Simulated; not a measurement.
Worked example: self-consistent single point of AuAl2 (P1, 3 atoms in the cell) in the unnamed code.

Method: PBE, PAW files (plane waves; the unnamed code).

The change in words: lattice scaled by 0.98. Reference geometry:
```
CELL_PARAMETERS angstrom
      0.00000     3.00000     3.00000
      3.00000     0.00000     3.00000
      3.00000     3.00000     0.00000
ATOMIC_POSITIONS crystal
  Al 0.25701 0.24589 0.24321
  Al 0.75180 0.74539 0.75208
  Au 0.99119 0.00872 0.00470
```

Reference input (self-consistent single point, DFT, PBE, plane waves, PAW files): basis.ecutwfc = 30.9 Ry; kpoints.mp_grid.grid = 8 8 8; hamiltonian.xc = pbe; hamiltonian.pseudopotentials = {kind: paw} (the program's default PAW files); scf.occupations.method = gaussian; scf.occupations.width = 0.0073 Ry. This run's input differs from it in these lines:

Unnamed-code input:
```diff
@@ -2,9 +2,9 @@
   lattice:
-    - [0.00000000, 3.00000000, 3.00000000]
-    - [3.00000000, 0.00000000, 3.00000000]
-    - [3.00000000, 3.00000000, 0.00000000]
+    - [0.00000000, 2.94000000, 2.94000000]
+    - [2.94000000, 0.00000000, 2.94000000]
+    - [2.94000000, 2.94000000, 0.00000000]
   atoms:
-    - { symbol: Al, position_ang: [1.46731500, 1.50067500, 1.50870000] }
-    - { symbol: Al, position_ang: [4.49242500, 4.51165800, 4.49159100] }
-    - { symbol: Au, position_ang: [0.04026000, -0.01233300, -0.00029100] }
+    - { symbol: Al, position_ang: [1.43796870, 1.47066150, 1.47852600] }
+    - { symbol: Al, position_ang: [4.40257650, 4.42142484, 4.40175918] }
+    - { symbol: Au, position_ang: [0.03945480, -0.01208634, -0.00028518] }
 basis:
```

Output, abridged:

```
SCF iter   1: F=—  HF=-14230.021820 eV  |F-HF|=—  |Δ(HF+E_count)|=         —  Δρ=1.32e-1  dr2=1.19e1  ethr=3.10e-3  ⟨swp⟩=5.3  Hψ=21613  notcnv=0
all-band conjugate gradients solve this SCF's bands
preconditioner: auto → Kerker (q_TF=auto, 2.424 Å⁻¹)
SCF iter   2: F=—  HF=-14227.417970 eV  |F-HF|=—  |Δ(HF+E_count)|=    2.60e0  Δρ=3.16e-2  dr2=3.69e-1  ethr=3.10e-3  ⟨swp⟩=3.0  Hψ=11511  notcnv=0  defer=58
   [... lines left out ...]
SCF iter   5: F=—  HF=-14227.354460 eV  |F-HF|=—  |Δ(HF+E_count)|=   2.59e-5  Δρ=4.05e-4  dr2=1.00e-4  ethr=3.32e-6  ⟨swp⟩=2.1  Hψ=6540  notcnv=0  defer=62
SCF iter   6: F=—  HF=-14227.354452 eV  |F-HF|=—  |Δ(HF+E_count)|=   7.86e-6  Δρ=4.71e-5  dr2=8.09e-7  ethr=4.01e-7  ⟨swp⟩=2.0  Hψ=6510  notcnv=0  defer=62
SCF iter   7: F=—  HF=-14227.354457 eV  |F-HF|=—  |Δ(HF+E_count)|=   5.29e-6  Δρ=1.09e-5  dr2=7.70e-8  ethr=4.00e-10  ⟨swp⟩=7.2  Hψ=22914  notcnv=0
SCF iter   8: F=-14227.354457 eV  HF=-14227.354457 eV  |F-HF|=3.31e-9  |Δ(HF+E_count)|=   5.50e-9  Δρ=3.03e-6  dr2=6.66e-9  ethr=3.08e-10  ⟨swp⟩=2.1  Hψ=16196  notcnv=0
SCF 1 converged in 8 iterations: F = -14227.354457 eV  dr2 = 6.66e-9
Free energy (F): -14227.354457 eV
Internal energy: -14227.350695 eV  (E = F + TS)
E sigma→0 (E₀):  -14227.352576 eV
Entropy (-TS):   -0.003762 eV (-1.254 meV/atom)
Fermi energy:    12.209311 eV
--- Forces (eV/Å), atoms counted from 1 ---
  atom   1  Al     0.42579081    -0.06235043    -0.09411108
  atom   2  Al     0.21199979    -0.15193273     0.09263175
  atom   3  Au    -0.63777467     0.21428210     0.00147829
--- Stress (GPa, compression-positive) ---
       11.680421      -0.616081       0.309481
       -0.616081      11.876535       0.725966
        0.309481       0.725966      11.900051
  P = ⅓ Tr σ = 11.8190 GPa (118.190 kbar)
  The stress holds the Pulay correction. Without it, at fixed plane waves, as pw.x and ABINIT print it: P = 11.7766 GPa
```

The run converged in 8 iterations. Against the reference run the free energy rises by 48.8 meV/atom, the pressure goes from 3.43 to 11.82 GPa and the largest force goes from 0.540 to 0.673 eV/Å.

The starting cell has typed, rounded lattice constants, without a prior relaxation at this level. Its atoms were displaced at random from the sites of space group no. 225. For this run, on top of that: lattice scaled by 0.98. With a pressure of about 12 GPa the cell is away from its equilibrium volume at this level. The unnamed code's pressure includes its estimate of the finite-basis (Pulay) stress.
